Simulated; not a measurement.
Surface energy of the (11-20) surface of hexagonal (lonsdaleite) Si in its 1x1 cell, outermost plane spacing 1.93 Å in the ideal cut, worked from total energies, which count from the potentials' own zero.

Method: PBE (plane waves to 420 eV, PAW).

Set-up: 28 atoms, 11.6 Å thick at the start; mesh 4x4x1; 0.025 eV smearing; dipole correction on; all atoms relaxed; symmetry of the start imposed; no spin, no spin-orbit, no U.

| quantity | value |
|---|---|
| slab, Si28 | -17795.0209 eV |
| bulk cell, Si4, on the slab's in-plane mesh | -2543.1961 eV |
| area of one face | 42.460 Å² |

### Question
What surface energy follows, as the mean over the slab's two faces?

### Answer
the slab holds N = 7 bulk cells, so E(slab) − N·E(bulk) = 7.352 eV. Divided by 2A = 84.92 Å² this is 86.6 meV/Å², and with 1 eV/Å² = 16.02 J/m², γ = 1.39 J/m².
